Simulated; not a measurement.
Spacing of the highest filled and lowest empty level at the zone centre in eight small model glasses of hand-chosen composition and density, fast-quenched (anions pushed apart in CHGNet runs), each at its PBE geometry (Pb12Si12O36: PBE-D3(BJ)), by PBE and by HSE06 (plane waves, PAW, no spin-orbit coupling). The cells are the first eight to finish that balance their formal charges, show no moments and no lower geometry on charging where those were tested, and have a gap at both levels; defect levels can set the spacings, and exact exchange is cut at the cells' faces.

| cell | quench by | pressure (GPa) | levels at the gap | PBE (eV) | experiment, tabulated (eV) |
|---|---|---|---|---|---|
| Zr6Si16O44 | CHGNet | 0.0 | localised at both edges | 4.23 | - |
| Si20P2O45 | CHGNet | -0.1 | localised at the filled edge | 4.43 | - |
| Hf10Si10O31N6 | CHGNet | 0.0 | localised at the filled edge | 3.50 | - |
| In9Ga9Zn9O36 | CHGNet | -0.6 | spread | 0.77 | - |
| Hf18O36 | CHGNet | 0.0 | localised at the filled edge | 3.79 | - |
| In24O36 | CHGNet | 0.0 | localised at the filled edge | 0.46 | - |
| Pb12Si12O36 | CHGNet | -0.1 | spread | 3.31 | - |
| In20O30 | CHGNet | 0.1 | localised at the filled edge | 0.31 | - |

Q: What does HSE06 give, and how does it move these values against PBE?

A: Zr6Si16O44 5.89, Si20P2O45 6.25, Hf10Si10O31N6 4.91, In9Ga9Zn9O36 2.37, Hf18O36 5.31, In24O36 1.90, Pb12Si12O36 4.46, In20O30 1.76 eV. It raises them by +1.15 to +1.81 eV, +1.50 eV on average. A straight line through the eight gives HSE06 = 1.03 × PBE +1.43 eV, with a scatter of 0.18 eV.
